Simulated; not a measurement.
**Worked sum: formation energy of MoP (P-6m2) from the elements**

We look at the formation energy of MoP (P-6m2) from the elements. Reaction: P (black phosphorus) + Mo (bcc) → MoP (P-6m2). A negative value means that the right-hand side lies lower. The value is per atom of the solid.

MoP (P-6m2), 2 atoms in the cell; this is a cell from a database of computed structures that this text hasn't matched to a measured one; spin state with PBE: run without spin. Conventional cell: a = 3.1996 Å, b = 3.1996 Å, c = 3.1739 Å, α = 90.00°, β = 90.00°, γ = 120.00°.

Setting: static, neutral cells (PAW) whose structures rest at the PBE+D3(BJ) level. The program runs with its PAW set soft_1. Other levels take these structures. The lattices are those relaxed with PBE+D3(BJ), so at other levels the solids can be strained, which adds to the spread. A dispersion term (D3(BJ), or D4 for r2SCAN) was computed beside these levels and is taken off wherever the name lacks it.

Total energies of the cells in eV, at zero smearing width. They compare only within one column; the weights balance every element.

```json
[
 {"cell": "MoP (P-6m2)", "atoms": "2", "weight": "+4", "PBE": "-5713.07794", "LDA": "-5570.40731"},
 {"cell": "P (black phosphorus)", "atoms": "4", "weight": "−1", "PBE": "-3022.56188", "LDA": "-2903.82963"},
 {"cell": "Mo (bcc)", "atoms": "1", "weight": "−4", "PBE": "-4956.04597", "LDA": "-4842.88289"}
]
```

PBE: 4 × (-5713.07794) − (-3022.56188) − 4 × (-4956.04597) = -5.566 eV; dividing by 8 atoms gives -0.70 eV/atom.

LDA: 4 × (-5570.40731) − (-2903.82963) − 4 × (-4842.88289) = -6.268 eV; dividing by 8 atoms gives -0.78 eV/atom.

What follows from the PBE value: A formula unit of MoP has 2 atoms, so it forms with -0.6957 × 2 = -1.391 eV, or -134.2 kJ/mol at 96.485 kJ/mol per eV.
